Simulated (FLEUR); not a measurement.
Checking a run of FLEUR on a sheet of W2C (3 atoms in the cell). The aim is a self-consistent single point with DFT, PBE, all-electron FLAPW (FLEUR, film geometry), scalar-relativistic valence.

Cell that was meant: a = 3.0575 Å, b = 3.0575 Å, c = 16.5414 Å, α = 90.00°, β = 90.00°, γ = 120.00°.

Part of the input:

```xml
   </comment>
   <calculationSetup>
      <cutoffs Kmax="4.6" Gmax="18.4" GmaxXC="18.4" numbands="0"/>
      <scfLoop itmax="80" minDistance="5.0" maxIterBroyd="15" imix="Anderson" alpha="0.05" precondParam="0.8" spinf="2.0"/>
      <coreElectrons ctail="T" frcor="F" kcrel="0" coretail_lmax="0"/>
      <xcFunctional name="pbe" relativisticCorrections="F"/>
      <magnetism jspins="1"/>
      <soc l_soc="F" theta="0.0" phi="0.0" spav="F"/>
      <expertModes spex="0" secvar="F"/>
      <geometryOptimization l_f="F" forcealpha="1.0" forcemix="BFGS" epsdisp="0.00001" epsforce="0.00001"/>
      <ldaU l_linMix="F" mixParam="0.05" spinf="1.0"/>
   </calculationSetup>
   <cell>
```

Log, with long lists cut:

```
      Welcome to FLEUR        (www.flapw.de)
      MaX-Release 8.1          (www.max-centre.eu)

 ========== k-point set info ==========
 Selected k-point list: default-1
 k-point list type: mesh
 8 x 8 x 1
 Number of k points: 10

 ------------Calculation Setup---------------------------
           1           2           5          10
 Number of basis functions:          619
 Iteration:     1   Distance:      23.49629239 me/bohr^3
 Iteration:     2   Distance:      20.97900606 me/bohr^3
 Iteration:     3   Distance:       8.35515697 me/bohr^3
 Iteration:     4   Distance:       6.03837327 me/bohr^3
 Iteration:     5   Distance:       3.17488466 me/bohr^3
 Run finished successfully
 Stop message:
   all done

[file out, last iteration]
             iter=      5
[...]
          vacuum :                            -0.0385776014
 9990nmzxy=  100
 9992nmzdiff=  153
          vacuum :                            -0.1464927570
          total density-effective poten   -5.6382250085E+04
          vacuum :                            -0.0896808957
          total charge density-energy d   -6.5603776958E+02
 Updated energy parameters for spin:           1
[...]
 fermi energy and band-weighting factors:
   -0.000179

[...]
FERMIE:
          first approx. to ef    (T=0)  :  -0.217511 htr   (energy of the highest occ. eigenvalue)
          number of occ. states  (T=0)  :        161
   [... lines left out ...]
FERHIS:  Fermi-Energy by histogram:
          bandgap                     :   0.010030 htr
          charge neutrality (T=0)     :   0.125000    (zero if the highest occ. eigenvalue is "entirely" occupied)
     EF_NEWTON:  Adjust Fermi-Energy by Newton-Method.
 Direct bandgap for spin            1 :    1.6511288386055450E-002  Htr
 ---->    free energy=                    -32370.2669200697 htr
   [... lines left out ...]
                       FX_TOT= 0.000000 FY_TOT= 0.000000 FZ_TOT= 0.000000
 TOTAL FORCE FOR ATOM TYPE=  2  X=  2.889   Y= -1.668   Z=  2.401
                       FX_TOT= 0.000000 FY_TOT= 0.000000 FZ_TOT=-1.418706
No new postions, force convergence required= 0.00001; max force distance= 1.30980
---->    distance of charge densities for spin  1                 it=    5:     3.174885 me/bohr**3
[...]
```

**Question.** Can these results be used? Check the input.

**Answer.** The run is not sound. The fault is a convergence threshold that is too loose. A loop that stops early leaves an energy error of second order in the density error, but errors of first order in forces and stress. To fix it, tighten the threshold. Forces were also switched off (l_f="F"), so the force lines in the log are not to be used, nor is their size a measure of the loose threshold's effect; set l_f="T" to get forces. The run met its loose threshold in 5 iterations and stopped without an error message; against the sound input the free energy goes down by 35.1 meV/atom.

The sound input it was made from differs as follows (other fixes are possible):
```diff
-      <scfLoop itmax="80" minDistance="5.0" maxIterBroyd="15" imix="Anderson" alpha="0.05" precondParam="0.8" spinf="2.0"/>
+      <scfLoop itmax="80" minDistance="0.00001" maxIterBroyd="15" imix="Anderson" alpha="0.05" precondParam="0.8" spinf="2.0"/>
-      <geometryOptimization l_f="F" forcealpha="1.0" forcemix="BFGS" epsdisp="0.00001" epsforce="0.00001"/>
+      <geometryOptimization l_f="T" forcealpha="1.0" forcemix="BFGS" epsdisp="0.00001" epsforce="0.00001"/>
```

With that input, the run converged in 27 iterations: free energy E − TS -880839.7307 eV; Fermi level (on the code's own zero) -5.10 eV; largest force (vector length) 1.692 eV/Å (DFT, PBE, all-electron FLAPW (FLEUR, film geometry), scalar-relativistic valence).

On the sound input: the starting cell was generated: these elements placed on a structure prototype, without a prior relaxation; it need not be a known phase or ordering of this composition. Its lattice was rescaled in the plane by a random factor within 2.5 % of one. Spin-orbit coupling is off. Spin polarisation is off. Values depend on the basis (sphere radii, cutoffs, local orbitals), which need not be converged. Forces in this geometry exceed 1 eV/Å. The log's line on a gap gives a spacing of levels on this mesh, which the program prints for metals too.
